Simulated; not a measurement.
**GaP: band gap against strain**

GaP (zinc blende, F-43m, 20.865 Å³/atom at rest) under an equal strain ε in the (001) plane with the normal axis free, as in a coherent film. PBE in a plane-wave DFT program (PAW, default set), 420 eV, 10×10×10 Γ-centred mesh, Fermi-Dirac smearing 0.05 eV; ions are relaxed within the symmetry of each cell. Gaps are the smallest over the k-mesh and a band path, without spin-orbit coupling; in all rows the valence edge lies at Γ and the conduction edge at Γ. That direct gap at rest is a fault of PBE at this lattice constant: real unstrained GaP has an indirect gap, with the conduction edge near X, so the slope here is that of the direct gap at Γ.

Here s stands for strain and Eg for gap.

| strain (%) | gap (eV) |
|---|---|
| 0.00 | 1.579 |
| 0.50 | 1.498 |
| 1.00 | 1.418 |
| 1.50 | 1.339 |
| 3.00 | ? |

Fit Eg of the 4 rows that show it with a straight line. Means: s 0.75000, Eg 1.4585. About the means, the sum of products is -0.20000 and the sum of squares of s is 1.2500; the slope is their ratio. Least squares gives Eg = 1.5785 - 0.16000·s. Residuals (row less fit): 0.0005, -0.0005, -0.0005, 0.0005; standard error 0.0007 (degrees of freedom: 2). Over these rows the gap moves by -16 ± 0.06 eV per unit strain.

Q: Estimate the missing Eg (s = 3.00); what did the run itself give?

A: Eg = 1.5785 - 0.16000 × 3.0 = 1.0985 eV. The calculation gives 1.108 eV, 0.0095 eV above the prediction (2.0 % of the range of Eg in the table). The row lies outside the fitted rows, so this is an extrapolation. From the scatter of the fitted rows alone, a prediction at this place has a standard error of 0.0016 eV, so the miss is 5.9 times that.

One order more, fitted to all 7 runs of the series, follows each within 0.001, so the miss is the next term of a smooth law. Rows are the converged runs of the series near zero and its far end; series whose fitted rows scatter by over a few per cent of the range, as at a crossing or softening among them, aren't shown in this form. Most that stay on the fit to the last digits aren't either.
